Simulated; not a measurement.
Base system: AgRhO₂ (space group R-3m, No. 166; a = 3.0534 Å, c = 18.5767 Å (hexagonal axes); a cell from a computed database, its experimental status unchecked). Axes: x lies along a and z along c of the hexagonal cell.

Structures relaxed with PBEsol (plane waves to 420 eV, PAW, no spin-orbit coupling).

Base:

Simulated powder pattern, Cu Kα, λ = 1.54184 Å (kinematic, ideal powder, no thermal factors, no anomalous dispersion; the 14 strongest lines at most, above 2 %, up to 2θ = 90°):

```
2θ (°)  I/Imax (%)       hkl
------  ----------  --------
28.84           47     (006)
34.25          2.2     (101)
35.29          100     (012)
39.20           52     (104)
52.44           36     (018)
59.73          5.5  (0 0 12)
60.66           23     (110)
60.95           21  (1 0 10)
68.53           23     (116)
72.16           11     (202)
74.64          7.8     (024)
81.09          6.5  (0 1 14)
84.28          8.5     (208)
```

Perturbation: compressive biaxial strain of 0.15 % in the plane normal to [001], as in epitaxy on a mismatched substrate; the out-of-plane cell vector and the atoms relax.

Question: How do the reflections move or split?

Answer: 
Simulated powder pattern, Cu Kα, λ = 1.54184 Å (kinematic, ideal powder, no thermal factors, no anomalous dispersion; the 14 strongest lines at most, above 2 %, up to 2θ = 90°):

```csv
2θ (°),d (Å),I/Imax (%),hkl
28.80,3.100,48,(006)
34.30,2.614,2.2,(101)
35.34,2.540,100,(012)
39.24,2.296,52,(104)
52.44,1.745,36,(018)
59.65,1.550,5.6,(0 0 12)
60.76,1.524,23,(110)
60.93,1.521,22,(1 0 10)
68.60,1.368,23,(116)
72.29,1.307,11,(202)
74.75,1.270,7.8,(024)
81.02,1.187,6.5,(0 1 14)
84.37,1.148,8.5,(208)
```

The indices refer to the base's conventional cell; one index is shown for lines that coincide.

No phonon test of stability was made.

The program is a code for electronic structure.
